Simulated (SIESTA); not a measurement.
# SIESTA run on KCl (I4mm, 2 atoms in the cell): self-consistent single point

Method: GGA PBE, numerical atomic orbitals DZP, PseudoDojo PBE standard norm-conserving potentials (rewritten from UPF to PSML) (SIESTA).

Input:

```
# files in the folder: K.psml Cl.psml (PseudoDojo PBE standard)
SystemName  KCl
SystemLabel KCl

NumberOfAtoms                2
NumberOfSpecies              2
%block ChemicalSpeciesLabel
  1 19 K
  2 17 Cl
%endblock ChemicalSpeciesLabel
LatticeConstant              4.434359 Ang
%block LatticeVectors
     0.000000000    0.707106709    0.707106709
     0.707106709    0.000000000    0.707106709
     0.707106709    0.707106709    0.000000000
%endblock LatticeVectors
AtomicCoordinatesFormat      Ang
%block AtomicCoordinatesAndAtomicSpecies
    -0.000000000   -0.000000000    0.049999719  1
     3.135565000    3.135565000    3.135565000  2
%endblock AtomicCoordinatesAndAtomicSpecies

XC.functional                GGA
XC.authors                   PBE
PAO.BasisSize                DZP
PAO.EnergyShift              0.005 Ry
MeshCutoff                   350 Ry
%block kgrid.MonkhorstPack
    7   0   0  0.0
    0   7   0  0.0
    0   0   7  0.0
%endblock kgrid.MonkhorstPack
OccupationFunction           FD
ElectronicTemperature        0.02 eV

MaxSCFIterations             150
SCF.Mixer.Method             Broyden
SCF.Mixer.Weight             0.2
SCF.Mixer.History            6
SCF.DM.Tolerance             1.0E-04
Diag.ParallelOverK           true
WriteForces                  true
```

The program printed (abridged):

```
reinit: Reading from file input.fdf

reinit: System Name: KCl
reinit: System Label: KCl

coor:   Atomic-coordinates input format  =     Cartesian coordinates
coor:                                          (in Angstroms)

siesta: Atomic coordinates (Bohr) and species
siesta:     -0.00000  -0.00000   0.09449  1        1
siesta:      5.92536   5.92536   5.92536  2        2

siesta: System type = bulk

initatomlists: Number of atoms, orbitals, and projectors:      2    22    36

siesta: ******************** Simulation parameters ****************************
redata: Spin configuration                          = none
redata: Time-Reversal Symmetry                      = T
redata: Number of Atomic Species                    =        2
redata: Mesh Cutoff                                 =   350.0000 Ry
redata: Net charge of the system                    =     0.0000 |e|
redata: Min. number of SCF Iter                     =        0
redata: Max. number of SCF Iter                     =      150
redata: SCF convergence failure will abort job
redata: SCF mix quantity                            = Hamiltonian
redata: Mix DM or H after convergence               =   F
redata: Recompute H after scf cycle                 =   F
redata: Mix DM in first SCF step                    =   T
redata: No kicks to SCF
redata: DM Mixing Weight for Kicks                  =     0.5000
redata: Require Harris convergence for SCF          =   F
redata: Harris energy tolerance for SCF             =     0.000100 eV
redata: Require DM convergence for SCF              =   T
redata: DM tolerance for SCF                        =     0.000100
redata: Require EDM convergence for SCF             =   F
redata: EDM tolerance for SCF                       =     0.001000 eV
redata: Require H convergence for SCF               =   T
redata: Hamiltonian tolerance for SCF               =     0.001000 eV
redata: Require (free) Energy convergence for SCF   =   F
redata: (free) Energy tolerance for SCF             =     0.000100 eV
redata: Using DFT-D3 dispersion                     =   F
redata: Using Saved Data (generic)                  =   F
redata: Method of Calculation                       = Diagonalization
redata: Electronic Temperature                      =   232.0904 K
redata: Number of TDED substeps                     =        3
redata: Dynamics option                             = Single-point calculation
redata: Save all siesta data in one NC              =   F
redata: ***********************************************************************

%block SCF.Mixers
  Broyden
%endblock SCF.Mixers

%block SCF.Mixer.Broyden
  # Mixing method
  method broyden

  # Mixing options
  weight 0.2000
  weight.linear 0.2000
  weight.prime 0.2000
  history 6
%endblock SCF.Mixer.Broyden

DM_history_depth set to one: no extrapolation allowed by default for geometry relaxation
Size of DM history Fstack: 1
Total number of electrons:    16.000000
Total ionic charge:    16.000000

* ProcessorY, Blocksize:    1  23

* Orbital distribution balance (max,min):    22    22

 Kpoints in:          196 . Kpoints trimmed:          172

siesta: k-grid: Number of k-points = 172
siesta: k-points from Monkhorst-Pack grid
siesta: k-cutoff (effective) =    15.520 Ang
siesta: k-point supercell and displacements
siesta: k-grid:     7     0     0      0.000
siesta: k-grid:     0     7     0      0.000
siesta: k-grid:     0     0     7      0.000

diag: Algorithm                                     = D&C
diag: Parallel over k                               =   F
diag: Use parallel 2D distribution                  =   F
diag: Parallel block-size                           = 23
diag: Parallel distribution                         =     1 x     1
diag: Used triangular part                          = Lower
diag: Absolute tolerance                            =  0.100E-15
diag: Orthogonalization factor                      =  0.100E-05
diag: Memory factor                                 =  1.0000

superc: Internal auxiliary supercell:     7 x     7 x     7  =     343
superc: Number of atoms, orbitals, and projectors:    686   7546  12348

                        Single-point calculation

superc: Internal auxiliary supercell:     7 x     7 x     7  =     343
superc: Number of atoms, orbitals, and projectors:    686   7546  12348

outcell: Unit cell vectors (Ang):
        0.000000    3.135565    3.135565
        3.135565    0.000000    3.135565
        3.135565    3.135565    0.000000

outcell: Cell vector modules (Ang)   :    4.434359    4.434359    4.434359
outcell: Cell angles (23,13,12) (deg):     60.0000     60.0000     60.0000
outcell: Cell volume (Ang**3)        :     61.6563
new_DM -- step:     1
Initializing Density Matrix...

Attempting to read DM from file... Failed...
DM filled with atomic data:

InitMesh: MESH = 48 x 48 x 48 = 110592
InitMesh: Mesh cutoff (required, used) =   350.000   485.751 Ry

stepf: Fermi-Dirac step function

        iscf     Eharris(eV)        E_KS(eV)     FreeEng(eV)     dDmax    Ef(eV) dHmax(eV)
   scf:    1    -1267.583340    -1267.046464    -1267.046464  0.561226 -5.635424  2.565288
   scf:    2    -1267.313102    -1267.188128    -1267.188128  0.070562 -6.035918  1.531025
   scf:    3    -1267.315425    -1267.273253    -1267.273253  0.113109 -3.555865  0.295568
   scf:    4    -1267.276896    -1267.275313    -1267.275313  0.022963 -3.722097  0.079981
   scf:    5    -1267.275588    -1267.275467    -1267.275467  0.009059 -3.791400  0.020145
   scf:    6    -1267.275499    -1267.275483    -1267.275483  0.003062 -3.782821  0.010060
   scf:    7    -1267.275494    -1267.275489    -1267.275489  0.002524 -3.773726  0.001783
   scf:    8    -1267.275489    -1267.275489    -1267.275489  0.000366 -3.772455  0.000083
   scf:    9    -1267.275489    -1267.275489    -1267.275489  0.000017 -3.772390  0.000035

SCF Convergence by DM+H criterion
max |DM_out - DM_in|         :     0.0000171906
max |H_out - H_in|      (eV) :     0.0000351689
SCF cycle converged after 9 iterations

Using DM_out to compute the final energy and forces

siesta: E_KS(eV) =            -1267.2755

siesta: E_KS - E_eggbox =     -1267.2755

siesta: Atomic forces (eV/Ang):
     1    0.000000    0.000000   -0.093638
     2   -0.000000   -0.000000    0.093908
   Tot    0.000000    0.000000    0.000270
   Max    0.093908
   Res    0.054140    sqrt( Sum f_i^2 / 3N )
   Max    0.093908    constrained

Stress tensor Voigt[x,y,z,yz,xz,xy] (kbar):      -17.78      -17.78      -18.68       -0.01       -0.01       -0.01
(Free)E + p*V (eV/cell)    -1266.5796
Target enthalpy (eV/cell)    -1267.2755

siesta: Program's energy decomposition (eV):
siesta: Ebs     =      -275.300164
siesta: Eions   =      2332.125603
siesta: Ena     =       746.661512
siesta: Ekin    =       432.801966
siesta: Enl     =       175.477203
siesta: Eso     =         0.000000
siesta: Edftu   =         0.000000
siesta: DEna    =         7.163939
siesta: DUscf   =         0.268490
siesta: DUext   =         0.000000
siesta: Ex      =      -276.339253
siesta: Ec      =       -21.183743
siesta: Exc     =      -297.522996
siesta: Eharris =     -1267.275489
siesta: Etot    =     -1267.275489
siesta: FreeEng =     -1267.275489

siesta: Atomic forces (eV/Ang):
siesta:      1    0.000000    0.000000   -0.093638
siesta:      2   -0.000000   -0.000000    0.093908
siesta: ----------------------------------------
siesta:    Tot    0.000000    0.000000    0.000270

siesta: Stress tensor (static) (eV/Ang**3):
siesta:    -0.011100   -0.000003   -0.000003
siesta:    -0.000003   -0.011100   -0.000003
siesta:    -0.000003   -0.000003   -0.011659

siesta: Cell volume =         61.656294 Ang**3

siesta: Pressure (static):
siesta:                Solid            Molecule  Units
siesta:           0.00012292          0.00010588  Ry/Bohr**3
siesta:           0.01128616          0.00972189  eV/Ang**3
siesta:          18.08242048         15.57618245  kBar
```

The run converged in 9 iterations.

The starting cell has typed, rounded lattice constants, without a prior relaxation at this level. Its lattice was rescaled by up to half a per cent. One atom was moved a little off its site on purpose. Values carry the incompleteness of an atom-centred basis.
